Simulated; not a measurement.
System: cubic perovskite RbMnF3. Method: PBEsol (PAW).

Numerical settings: plane-wave cutoff 520 eV, 8×8×8 k mesh, Fermi–Dirac smearing 0.01 eV, spin-polarised start, scalar-relativistic PAW data made under PBE.

Equation-of-state points:

```tsv
V (Å³/atom)	E − E_lowest (meV/atom)
14.156	13.17
14.457	5.62
14.758	1.35
15.059	0.00
15.361	1.26
15.662	4.84
15.963	10.49
```

### Question
Fit the third-order Birch–Murnaghan equation and give B0 and B′.

### Answer
V0 = 15.059 Å³/atom, B0 = 69.2 GPa, B′ = 4.7 (fit to the energies at full precision).

Measured, for comparison: equilibrium volume per atom 15.24 Å³/atom (room temperature, not corrected to a static lattice; as tabulated in Dubrovin et al. (2021), arXiv:2110.13026). Computed less measured: equilibrium volume per atom -1.2 %. A static lattice is as a rule a little smaller and stiffer than an uncorrected measurement, which can account for part of this in the equilibrium volume per atom.

Note: the five-atom cell was run ferromagnetic (5 μB per Mn), whereas real RbMnF3 orders as a G-type antiferromagnet at low temperature, so these values are not those of the magnetic ground state; the relaxation could not lower the start's symmetry, so the cell can be a saddle point above a distorted one.
